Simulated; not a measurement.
Take SiC in the zinc blende structure (space group F-43m, No. 216) as the base.

```
SiC
1.0
    0.00000     2.18988     2.18988
    2.18988     0.00000     2.18988
    2.18988     2.18988     0.00000
Si C
1 1
Direct
  0.00000   0.00000   0.00000
  0.25000   0.25000   0.25000
```

Cartesian axes are those of the cell as printed.

Method: PBE/PAW, without spin-orbit coupling.

Base values:

- Band gap: 1.37 eV
- Shortest interatomic distance: 1.896 Å
- Valence-band top at Γ: 0.00, 0.00, 0.00 eV

Modification: the cell is compressed by 1.50 % along z with no lateral relaxation, atoms relaxed at fixed cell.

### Question
What happens to the band gap?

### Answer
The band gap shrinks by 0.17 eV, from 1.37 eV to 1.20 eV.

### Question
Predict the new shortest interatomic distance.

### Answer
The shortest interatomic distance decreases by 0.009 Å (1.896 Å → 1.887 Å).

### Question
How does this affect the energy relative to the base?

### Answer
The energy goes up by 2.8 meV/atom.

### Question
What happens to the valence-band top at Γ?

### Answer
The valence-band top at Γ (three highest levels, from the VBM) becomes 0.00, -0.10, -0.10 eV (base: 0.00, 0.00, 0.00 eV).

The cells carry an imposed strain or load. Stability against distortions was not tested.
